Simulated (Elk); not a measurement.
Convergence study of the basis cutoff for Cs (Im-3m, 1 atom in the cell)

```
CELL_PARAMETERS angstrom
     -3.03475     3.03475     3.03475
      3.03475    -3.03475     3.03475
      3.03475     3.03475    -3.03475
ATOMIC_POSITIONS crystal
  Cs 0.00000 0.00000 0.00000
```

Level of theory: Elk with PBEsol, all-electron FP-LAPW, Elk's shipped species files, APW+lo basis with extra local orbitals.

Base settings: xctype = 22; rgkmax = 7.5; stype = 3; swidth = 0.00367493 Ha; ngridk = 3 3 3; gmaxvr = 16 1/bohr; nxlo = 2; lorbcnd = true; lmaxi = 3.

The second cell is the first with its lattice scaled by 0.98.

The mesh stays at the base's, so the ladder's end is converged at best in this setting alone.

Only quantities that move along the ladder and can be compared are tabulated.

The starting cell has typed, rounded lattice constants, without a prior relaxation at this level. Its lattice was rescaled by up to half a per cent. Values depend on the basis (sphere radii, cutoffs, local orbitals), which need not be converged. Without a gap this mesh is coarse (it stands for a supercell whose shortest vector is 16 Å).

| rgkmax | free energy less the last step's (meV/atom) | energy of the compressed cell less the first (meV/atom) |
|---|---|---|
| 4.44 | 3276.13 | 219.50 |
| 4.74 | 2528.00 | -186.37 |
| 5.03 | 1562.32 | -12.20 |
| 5.3 | 1058.08 | 8.85 |
| 5.56 | 679.61 | 58.83 |
| 5.81 | 488.97 | -14.65 |
| 6.27 | 221.08 | 22.35 |
| 6.71 | 114.31 | 2.80 |
| 7.12 | 67.31 | -14.55 |
| 7.5 | 32.27 | -4.00 |
| 7.87 | 16.95 | -0.53 |
| 8.22 | 10.10 | -2.41 |
| 8.71 | 4.16 | -2.17 |
| 9.19 | 1.76 | -2.06 |
| 9.92 | 0.00 | -1.90 |

Coarsest rgkmax that holds the energy of the compressed cell less the first within 1 meV/atom of the last step, with all finer ones: 8.22; the step before is off by 1.4 meV/atom.

State of the free energy at the end of the ladder: still drifting one way, by 4.2 meV/atom over the last two steps, so the last step is no safe reference.
